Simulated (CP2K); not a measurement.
**Several settings converged on PbTe (Fm-3m, 2 atoms in the cell)**

```xyz
2
Lattice="4.5542 0.0000 0.0000 2.2771 3.9441 0.0000 2.2771 1.3147 3.7185" Properties=species:S:1:pos:R:3 pbc="T T T"
Te     4.5542     2.6294     1.8592
Pb     0.0000     0.0000     0.0000
```

Base method: PBE, GPW, DZVP-MOLOPT-PBE-GTH basis, GTH-PBE potentials (POTENTIAL_UZH) in CP2K.

Base settings: CUTOFF = 400 Ry; REL_CUTOFF = 50 Ry; SMEAR/METHOD = FERMI_DIRAC; ELECTRONIC_TEMPERATURE = 580.23 K; KPOINTS/SCHEME = MONKHORST-PACK 5 5 5; XC_FUNCTIONAL = PBE; Te/BASIS_SET = DZVP-MOLOPT-PBE-GTH-q6; Te/POTENTIAL = GTH-PBE-q6; Pb/BASIS_SET = DZVP-MOLOPT-PBE-GTH-q4; Pb/POTENTIAL = GTH-PBE-q4.

Core times come from one kind of shared machine, to one figure; runs under 30 s give none.

**Zone-centre phonons against the mesh**

In this ladder: EPS_SCF = 1e-08; SMEAR/METHOD = default; ELECTRONIC_TEMPERATURE = default; EXTRAPOLATION = USE_GUESS; DX = 0.01 bohr. Moved along: GAMMA_CENTERED.

Frequencies are those of the unrelaxed cell, without the LO-TO term of polar crystals. Negative values stand for imaginary frequencies; here they come from too coarse a mesh and vanish on finer ones.

Only quantities that move along the ladder and can be compared are tabulated.

```tsv
KPOINTS/SCHEME	highest zone-centre frequency (cm⁻¹)
MONKHORST-PACK 3 3 3	-17.5
MONKHORST-PACK 4 4 4	-43.4
MONKHORST-PACK 6 6 6	35.0
MONKHORST-PACK 7 7 7	44.9
MONKHORST-PACK 9 9 9	47.7
MONKHORST-PACK 11 11 11	48.8
MONKHORST-PACK 13 13 13	49.3
MONKHORST-PACK 16 16 16	49.6
```

Coarsest KPOINTS/SCHEME that holds the highest zone-centre frequency within 10 cm⁻¹ of the last step, with all finer ones: MONKHORST-PACK 7 7 7; the step before is off by 15 cm⁻¹.

**The size of the supercell around a displaced atom**

On PbTe (Fm-3m, 4 atoms in the cell), and larger cells.

Steps: 2 x 1 x 1 supercell, one Te atom moved by 0.02 angstrom along a cube axis of the rock-salt lattice; 2 x 2 x 1 supercell, with the same displacement; and so on, with the mesh thinned in proportion.

Only quantities that move along the ladder and can be compared are tabulated.

| atoms | largest change of a force by the displacement (eV/Å) | core time / last (rough) |
|---|---|---|
| 4 | 0.0571 | – |
| 8 | 0.0717 | – |
| 16 | 0.0734 | 0.8 |
| 24 | 0.0780 | 0.7 |
| 36 | 0.0788 | 1 |

Smallest size that holds the largest change of a force by the displacement within 0.005 eV/Å of the last step, with all finer ones: 24; the step before is off by 0.0054 eV/Å.

On the base run: the starting cell has typed, rounded lattice constants, without a prior relaxation at this level. Its lattice was rescaled by up to half a per cent. Values carry the incompleteness of an atom-centred basis. In the base run, with a pressure of about 3 GPa the cell is away from its equilibrium volume at this level. A gap is left out here, as mesh or smearing make it unsure.
